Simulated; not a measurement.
rock salt AgCl, (001) cell, strained to CdSe (held in plane at the lattice of CdSe): strain +2.21 and +2.21 % in plane, -2.85 % along the normal after relaxing.

```
CELL_PARAMETERS angstrom
      4.05606     0.00000     0.00000
      0.00000     4.05606     0.00000
      0.00000     0.00000     5.45217
ATOMIC_POSITIONS crystal
  Ag 0.00000 0.00000 0.00000
  Cl 0.50000 0.50000 0.00000
  Ag 0.50000 0.50000 0.50000
  Cl 0.00000 0.00000 0.50000
```

Levels used, each named beside its values: PBE (plane waves to 420 eV, PAW); PBE with spin-orbit coupling (plane waves to 420 eV, PAW); HSE06 (plane waves to 420 eV, PAW); HSE06 with spin-orbit coupling (plane waves to 420 eV, PAW). Geometries and values that name no level are of the first. Values not marked SOC have no spin–orbit coupling; PBE gaps are too small against experiment. Its k-point mesh 8×8×6, Fermi–Dirac width 0.01 eV. HSE06 ran on meshes of its own (5×5×4, 4×4×3); its edges and gaps are taken over the mesh and over extra points off it, mostly where PBE has its edges.

All levels ran on one geometry.

```json
[
 {"level": "PBE", "mesh": "8×8×6", "gap (eV)": "0.81", "valence edge over the mean potential (eV)": "1.70", "conduction edge (eV)": "2.51"},
 {"level": "HSE06", "mesh": "5×5×4", "gap (eV)": "[?]", "valence edge over the mean potential (eV)": "[?]", "conduction edge (eV)": "[?]"},
 {"level": "PBE+SOC", "mesh": "8×8×6", "gap (eV)": "0.78", "valence edge over the mean potential (eV)": "1.72", "conduction edge (eV)": "2.50"},
 {"level": "HSE06+SOC", "mesh": "4×4×3", "gap (eV)": "[?]", "valence edge over the mean potential (eV)": "[?]", "conduction edge (eV)": "[?]"}
]
```

Problem. What belongs in the gaps?

Solution. 
- HSE06, gap (eV): 2.29
- HSE06, valence edge over the mean potential (eV): 0.68
- HSE06, conduction edge (eV): 2.97
- HSE06+SOC, gap (eV): 2.27
- HSE06+SOC, valence edge over the mean potential (eV): 0.70
- HSE06+SOC, conduction edge (eV): 2.97
